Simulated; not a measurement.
**HfN: energy against volume**

HfN (rock salt, Fm-3m, 11.760 Å³/atom at rest, cube axes along x, y and z) under an equal strain ε along all three axes. PBE in a plane-wave DFT program (PAW, default set), 420 eV, 22×22×22 Γ-centred mesh, Fermi-Dirac smearing 0.10 eV; ions are relaxed within the symmetry of each cell.

Here V stands for volume and E for E less E0.

```
volume (Å³/atom)  E less E0 (meV/atom)  pressure (GPa)
----------------  --------------------  --------------
11.069                           36.77           18.13
11.239                           20.26           13.13
11.411                            8.80            8.45
11.585                            2.12            4.08
11.760                            0.00            0.00
11.938                            2.23           -3.81
12.117                            8.59           -7.36
12.298                           18.90          -10.68
12.480                           32.95          -13.76
12.851                               ?               ?
```

### Question
Fit E against V with the third-order Birch-Murnaghan form, a cubic in V^(-2/3), and predict the withheld value at V = 12.851.

### Answer
With u = V^(-2/3) - 0.193, the rows have u = 0.008339, 0.006303, 0.004296, 0.002315, 0.000373, -0.001554, -0.003444, -0.005309, -0.007138. Least squares gives E = 0.086 - 473.33·u + 581057·u² + 367648·u³. Residuals (row less fit): 0.012, -0.019, -0.005, 0.011, 0.010, 0.007, -0.003, -0.021, 0.014; standard error 0.017 (degrees of freedom: 5). Its minimum lies at u = 0.000407, so V0 = (0.193407)^(-3/2) = 11.76. There d²E/du² = 1163000 and d³E/du³ = 2206000, so B0 = (4/9) × 11.76^(-7/3) × 1163000 × 0.160218 = 263 GPa (the last factor turns the table's units into GPa). At the withheld row, u = -0.010733, so E = 0.086 - 473.33 × (-0.010733) + 581057 × (-0.010733)² + 367648 × (-0.010733)³ = 71.648 meV/atom. The calculation gives 71.55 meV/atom, 0.098 meV/atom below the prediction (0.1 % of the range of E in the table). The row lies outside the fitted rows, so this is an extrapolation. From the scatter of the fitted rows alone, a prediction at this place has a standard error of 0.068 meV/atom, so the miss is 1.4 times that.

In a metal these values are sensitive to mesh and smearing; energies are taken to zero smearing, stresses follow the free energy. Other structures, which can take over under pressure, weren't tried. Rows are the converged runs of the series near zero and its far end; series whose fitted rows scatter by over a few per cent of the range, as at a crossing or softening among them, aren't shown in this form.
